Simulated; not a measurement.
The parent structure is NaF in the rock salt structure (space group Fm-3m, No. 225; a = 4.702 Å). Axes: x, y, z lie along the cube axes.

Calculations: PBE, without spin-orbit coupling.

Before the change:

Valence-band top at Γ: 0.00, 0.00, 0.00 eV

Now apply this change: a free-standing slab of 4 layers (8 atoms, 2 a layer) is cut normal to the z axis, with 15 Å of vacuum and the in-plane cell held at bulk.

What does the calculation give for the excess energy per area of both faces, valence-band top at Γ and gap character after the change?

The excess energy per area of both faces (slab less bulk energy over the cell's area: twice a surface energy) comes out as 0.54 J/m²; the valence-band top at Γ (three highest levels, from the VBM) goes from 0.00, 0.00, 0.00 eV to 0.00, 0.00, -0.03 eV; the gap character amounts to direct at Γ.

The excess energy carries the mismatch between the slab's and the bulk's meshes. No phonon test of stability was made. Labels are those of the standard path for the cell's own space group.
